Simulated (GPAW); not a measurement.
# σyy against uniaxial strain in zinc-blende BP (space group 216): C12 (GPAW, LDA)

```
CELL_PARAMETERS angstrom
      0.00000     2.24688     2.24688
      2.21318     0.00000     2.24688
      2.21318     2.24688     0.00000
ATOMIC_POSITIONS crystal
  B  0.00000 0.00000 0.00000
  P  0.75000 0.75000 0.75000
```

Computed with LDA (Perdew-Wang 92), GPAW PAW datasets LDA (gpaw-data 1.0.1) (plane waves; GPAW). Settings: mode = pw; ecut = 1040 eV; xc = LDA; kpts = 14 14 14; mesh shift (steps) = 0 0 0; occupations.name = fermi-dirac; occupations.width = 0.01 eV; nbands = -8; convergence.density = 1e-06 e/electron; convergence.energy = 1e-06 eV/electron; convergence.bands = -6; symmetry.symmorphic = false; symmetry.tolerance = 0.0005; maxiter = 100. The cell above is the first row's. The rows stretch one cube axis (x) by the strain ε and hold the other two. Stress is positive in tension. In all rows fractional positions and the k mesh are held.

```csv
ε (%),σyy (GPa)
-1.5,?
-1.0,-0.84
-0.5,-0.38
0.0,0.05
0.5,0.46
1.0,0.86
1.5,1.23
2.0,1.59
```

The 7 complete rows are fitted with a parabola, σyy against ε. Least squares gives σyy = 0.049 + 0.8476·ε - 0.0390·ε². Residuals (row less fit): -0.002, 0.005, 0.001, -0.003, 0.002, -0.003, 0.002; standard error 0.004 (degrees of freedom: 4). The slope at ε = 0, 0.8476 GPa per cent, gives C12 ≈ 100 × 0.8476 = 85 GPa, for the static lattice.

### Question
Estimate the missing σyy (ε = -1.5); what did the run itself give?

### Answer
σyy = 0.049 + 0.8476 × (-1.5) - 0.0390 × (-1.5)² = -1.310 GPa. The calculation gives -1.32 GPa, 0.010 GPa below the prediction (0.3 % of the range of σyy in the table). The row lies outside the fitted rows, so this is an extrapolation. From the scatter of the fitted rows alone, a prediction at this place has a standard error of 0.007 GPa, so the miss is 1.5 times that.

Carrying the step between the two nearest rows on in a straight line would have given -1.30, off by 0.02; series whose last step already gives the withheld value aren't shown. The reference cell has the volume at which an earlier scan in this program and functional put its minimum by a fit. The runs keep the symmetry of the cell, so they don't test it for distortions. The unstrained cell stands at a pressure of -0.05 GPa, and the constants belong to that pressure. By symmetry this strain leaves no force on the atoms; the largest in the rows is 0.000 eV/Å. Cutoffs and mesh are single choices, not tested for convergence of this quantity. Series with a scatter that would blur these digits, or in which a gap closes, are not shown. Strain series were run only where this level's volume lies within 10 % of a first guess from the measured size.
